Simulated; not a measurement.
Native point defects in metastable zinc-blende AlN, Al-rich limit (Δμ(Al) = 0.00 eV, Δμ(N) = -2.69 eV), Fermi level 1.70 eV above the valence-band maximum.

These are PBE, PAW (plane waves to 420 eV) values and carry that method's errors. Cell and caveats: 64-site cell; 2×2×2 shifted k-points; host gap 3.31 eV; charged states image-corrected; corrections pass 1 eV, so highly charged states may be off by several tenths; flagged in the runs: for all the defects listed, a doubtful potential alignment and a strain field that reaches the edge of the cell.

| defect | charge | E_f at the VBM (eV) |
|---|---|---|
| Al interstitial [void with 4N nearest] | +3 | -0.73 |
| N interstitial [void with 4N nearest] | +2 | 5.85 |
| N interstitial [void with 4N nearest] | +1 | 6.03 |
| N interstitial [void with 4N nearest] | 0 | 7.59 |
| N interstitial [void with 4N nearest] | −1 | 9.76 |
| N interstitial started as a split pair with N | +2 | 5.84 |
| N interstitial started as a split pair with N | +1 | 6.04 |
| N interstitial started as a split pair with N | 0 | 7.59 |
| N interstitial started as a split pair with N | −1 | 9.77 |

The site in brackets is where the atom was started. The N interstitial doesn't stay in the void: it relaxes to a split pair with a lattice N, so both N starts give the same defect and nearly equal energies.

Which of these defects is cheapest at this Fermi level, each in its lowest charge state (E_f = E_f(VBM) + q E_F)?

Al interstitial [void with 4N nearest]: q = +3, -0.73 + (+3)(1.7) = 4.37 eV; N interstitial [void with 4N nearest]: q = 0, 7.59 + (0)(1.7) = 7.59 eV; N interstitial started as a split pair with N: q = 0, 7.59 + (0)(1.7) = 7.59 eV. Not listed: Al vacancy, N vacancy, N vacancy (broken-bond start). The cheapest of those listed is Al interstitial [void with 4N nearest].
